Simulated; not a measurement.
The size of the site moment on Co in a series of structures.

Cell A: a sheet of composition Co3 laid out as a (0001) plane of Co (hcp, P6₃/mmc), 3 atoms, hexagonal cell of 2.47 Å (5.3 Å²), symmetry P-6m2, 4.0 Å thick under 16 Å of vacuum, in-plane vectors held at the crystal's; planes from bottom to top: Co × 3; all atoms within 0.5 Å of the crystal's sites, so no reconstruction; a model cell; spin state with PBE: parallel moments, net moment 5.0 μB a cell, k-point mesh 21×21×1.
```yaml
crystal:
  lattice:
    - [2.46924, 0.00000, 0.00000]
    - [-1.23462, 2.13843, 0.00000]
    - [0.00000, 0.00000, 20.00566]
  atoms:
    - { symbol: Co, position: [0.00000, 0.00000, 0.40092] }
    - { symbol: Co, position: [0.33333, 0.66667, 0.50000] }
    - { symbol: Co, position: [0.00000, 0.00000, 0.59908] }
```

Cell B: a stack of composition Co3C2 built on Co (hcp, P6₃/mmc) (0001), with 3 atoms on that crystal's sites, 5 atoms, hexagonal cell of 2.47 Å (5.3 Å²), symmetry P3m1, 7.1 Å thick under 16 Å of vacuum, in-plane vectors held at the crystal's, which may strain the added film; planes from bottom to top: Co × 3 | C2, its two faces unlike (dipole correction applied); spin state with PBE: parallel moments, net moment 5.0 μB a cell, k-point mesh 21×21×1.
```xyz
5
Lattice="2.4692 0.0000 0.0000 -1.2346 2.1384 0.0000 0.0000 0.0000 23.4588" Properties=species:S:1:pos:R:3 pbc="T T T"
Co     0.0000     0.0000     8.1593
Co     0.0000     1.4256    10.1418
Co     0.0000     0.0000    12.1138
C      0.0000     0.0000    15.2554
C      1.2346     0.7128    15.2557
```

Cell C: a stack of composition Co3C2 built on Co (hcp, P6₃/mmc) (0001), with 3 atoms on that crystal's sites, 5 atoms, hexagonal cell of 2.47 Å (5.3 Å²), symmetry P3m1, 6.1 Å thick under 16 Å of vacuum, in-plane vectors held at the crystal's, which may strain the added film; planes from bottom to top: Co × 3 | C2, its two faces unlike (dipole correction applied); spin state with PBE: parallel moments, net moment 4.8 μB a cell, k-point mesh 21×21×1.
```
CELL_PARAMETERS angstrom
      2.46924     0.00000     0.00000
     -1.23462     2.13843     0.00000
      0.00000     0.00000    22.07756
ATOMIC_POSITIONS crystal
  Co 0.00000 0.00000 0.36395
  Co 0.33333 0.66667 0.45285
  Co 0.00000 0.00000 0.54203
  C  0.00000 0.00000 0.63821
  C  0.66667 0.33333 0.63746
```

Computed with an electronic-structure code (plane waves, PAW), the program's default PAW set, cutoff 420 eV, 500 eV for r2SCAN. The structures are at rest with PBE+D3(BJ), within the held lattices; other levels are single points on them. Neutral cells; Fermi-Dirac smearing of at most 0.10 eV in the solids, energies taken to zero width. The lattices are those relaxed with PBE+D3(BJ) or held as stated, so at other levels the solids can be strained, which adds to the spread. No structure search was made; lower ones may exist. No search over spin orders was made beyond those shown. Values are for these cell sizes. A dispersion term ran beside these levels; it doesn't touch the electrons. Spin density integrated in a sphere around each atom; mean over the atoms, with the range where they differ.

Values (μB):

| system | PBE | r2SCAN |
|---|---|---|
| A | 1.74 (1.72 to 1.76) | 1.96 (1.91 to 1.98) |
| B | 1.73 (1.71 to 1.75) | 1.95 (1.91 to 1.98) |
| C | 1.65 (1.54 to 1.75) | 1.87 (1.76 to 1.97) |

With PBE the value is lowest for C and highest for A. With r2SCAN the value is lowest for C and highest for A.

The program is a first-principles code.
